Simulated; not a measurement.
Defect: interstitial Zn in zinc-blende AlAs, charge state +2. The step: a direct jump of one Zn atom; the atom moves 2.45 Å along (0.24, 0.24, -0.26) of the unit cell; the moving atom starts with neighbours 2 Al at 2.94, Al at 2.95, 3 Al at 2.97; 3 As at 2.52, As at 2.53 Å and ends with 2 Al at 2.65, 2 Al at 2.66; 3 As at 2.82, 3 As at 2.87 Å. A PBE band (plane-wave PAW, one k-point at (0.250, 0.250, 0.250), 64 host sites, 17 SCF runs with any check of the saddle's order, static, no finite-size correction) gives a forward barrier of 0.49 eV. The saddle point's order was not checked, and it lies on a symmetry element of the cell, where a band can be held. The charge state is imposed; whether it is stable for some Fermi level was not computed. Sites that were not tried may lie lower.

Single points at the band's start and saddle point can refine it. Rough cost of one point, in units of the band's mean SCF on the same machine:

```csv
Level,Cost of one point
"PBE, a 2×2×2 k-point mesh shifted by half a step",about 4
"r2SCAN at 500 eV, one k-point at (0.250, 0.250, 0.250)",about 2
```

Which of these move the barrier by more than 0.1 eV, and how far does each move it?

Not one does. PBE, a 2×2×2 k-point mesh shifted by half a step: +0.01 eV; r2SCAN at 500 eV, one k-point at (0.250, 0.250, 0.250): +0.07 eV. Each functional is compared with PBE at the same k-points.

The program is a code for electronic structure.
